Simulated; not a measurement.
The parent structure is ZrO2 in the fluorite structure (space group Fm-3m, No. 225; a = 5.116 Å). Axes: x, y, z lie along the cube axes.

Structures relaxed with PBE, PAW, 420 eV (no spin-orbit coupling).

Base:

Simulated powder pattern, Cu Kα1, λ = 1.54056 Å (kinematic, ideal powder, no thermal factors, no anomalous dispersion; the 8 strongest lines at most, above 2 %, up to 2θ = 90°):

```tsv
2θ (°)	I/Imax (%)	hkl
30.23	100	(111)
35.05	21	(200)
50.41	61	(220)
59.92	42	(311)
62.88	6.2	(222)
74.06	8.8	(400)
82.04	17	(331)
84.65	9.2	(420)
```

It is then changed as follows: tensile biaxial strain of 3.19 % in the plane normal to [111], as in epitaxy on a mismatched substrate; the out-of-plane cell vector and the atoms relax.

Problem. Where do the lines fall after the change?

Solution. 
Simulated powder pattern, Cu Kα1, λ = 1.54056 Å (kinematic, ideal powder, no thermal factors, no anomalous dispersion; the 8 strongest lines at most, above 2 %, up to 2θ = 90°):

| 2θ (°) | I/Imax (%) | hkl |
|---|---|---|
| 29.52 | 100 | (1 1 -1) |
| 31.41 | 30 | (111) |
| 34.78 | 27 | (200) |
| 48.75 | 43 | (2 0 -2) |
| 51.25 | 37 | (220) |
| 58.03 | 14 | (1 1 -3) |
| 59.15 | 29 | (3 1 -1) |
| 79.11 | 12 | (3 1 -3) |

The indices refer to the base's conventional cell; one index is shown for lines that coincide. The space group is now R-3m (No. 166).

No phonon test of stability was made. This is not the structure that ZrO2 has at room temperature and ambient pressure.
